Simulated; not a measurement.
Hf3N4 (I-43d, No. 220), treated with PBE (PAW).

Numerical settings: plane-wave cutoff 500 eV, 8×8×8 k mesh, Fermi–Dirac smearing 0.05 eV, scalar-relativistic PAW data made under PBE.

Computed at the level's own relaxed cell.

What does this level give for the volume per atom, equilibrium lattice constant a and band gap?


- volume per atom: 10.91 Å³/atom
- equilibrium lattice constant a: 6.734 Å
- band gap: 1.04 eV (on the SCF k mesh)

Measured, for comparison: band gap 1.8 eV (temperature not stated, no zero-point or thermal correction, N 1s X-ray absorption and emission; as tabulated in Yablonskikh et al. (2013), doi:10.1002/pssa.201330338).

Note: the relaxation could not lower the start's symmetry, so the cell can be a saddle point above a distorted one.

Spin–orbit coupling is not included.
